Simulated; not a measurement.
Terminations of the (011) face of C54 TiSi2 (indexed with the short axis, 4.81 Å, as a) against the chemical potential of Si. Δμ(Si) runs from -0.84 eV (Ti-rich) to 0 (Si-rich), a span set by the bulk's formation energy alone; reservoirs: silicon, hcp Ti. Competing silicides such as TiSi and Ti5Si3 are left out; they cut off the Ti-rich part of the span in equilibrium. Values are surface energies in J/m², without vibrational terms. Labels give the top and bottom planes; other terminations than these are not in the comparison.

Calculation: PBE (plane waves to 420 eV, PAW).

```csv
Δμ(Si) (eV),2 Si / 2 Si (stoichiometric),2 Si / 2 Si (excess 4 Si)
-0.84,1.92,2.86
-0.67,1.92,2.67
-0.50,1.92,2.49
-0.34,1.92,2.30
-0.17,1.92,2.11
0.00,1.92,1.92
```
